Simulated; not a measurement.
Response to strain in Nb

Start from Nb in the bcc (W type) structure (space group Im-3m, No. 229; a = 3.311 Å; relaxed with 0.1 eV smearing). Axes: x, y, z lie along the cube axes.

Strains are applied to the cell and any free atomic positions relax; under biaxial strain the out-of-plane vector relaxes too.

Calculations: PBE (PAW, no spin-orbit coupling).

Notes on the quantities. energy relative to the base: free energy F; pressure: mean of the normal stresses, compression positive.

```json
[
 {"change": "base", "energy relative to the base": "0 meV/atom", "pressure": "0.0 GPa", "out-of-plane strain": "–"},
 {"change": "biaxial strain −3.00 %, plane normal [001], relaxed out of plane", "energy relative to the base": "+26 meV/atom", "pressure": "5.4 GPa", "out-of-plane strain": "+3.28 %"},
 {"change": "biaxial strain −2.00 %, plane normal [001], relaxed out of plane", "energy relative to the base": "+11 meV/atom", "pressure": "3.4 GPa", "out-of-plane strain": "+2.17 %"},
 {"change": "biaxial strain −0.50 %, plane normal [001], relaxed out of plane", "energy relative to the base": "+0.7 meV/atom", "pressure": "0.8 GPa", "out-of-plane strain": "+0.54 %"},
 {"change": "biaxial strain +0.50 %, plane normal [001], relaxed out of plane", "energy relative to the base": "+0.6 meV/atom", "pressure": "-0.8 GPa", "out-of-plane strain": "-0.54 %"},
 {"change": "biaxial strain +1.00 %, plane normal [001], relaxed out of plane", "energy relative to the base": "+2.5 meV/atom", "pressure": "-1.4 GPa", "out-of-plane strain": "-1.10 %"},
 {"change": "biaxial strain +1.50 %, plane normal [001], relaxed out of plane", "energy relative to the base": "+5.5 meV/atom", "pressure": "-2.1 GPa", "out-of-plane strain": "-1.67 %"},
 {"change": "biaxial strain +2.00 %, plane normal [001], relaxed out of plane", "energy relative to the base": "+9.5 meV/atom", "pressure": "-2.7 GPa", "out-of-plane strain": "-2.25 %"},
 {"change": "biaxial strain +2.50 %, plane normal [001], relaxed out of plane", "energy relative to the base": "+15 meV/atom", "pressure": "-3.2 GPa", "out-of-plane strain": "-2.82 %"},
 {"change": "biaxial strain +3.00 %, plane normal [001], relaxed out of plane", "energy relative to the base": "+20 meV/atom", "pressure": "-3.8 GPa", "out-of-plane strain": "-3.38 %"}
]
```

Stability against distortions was not tested. The final runs are not spin-polarised.
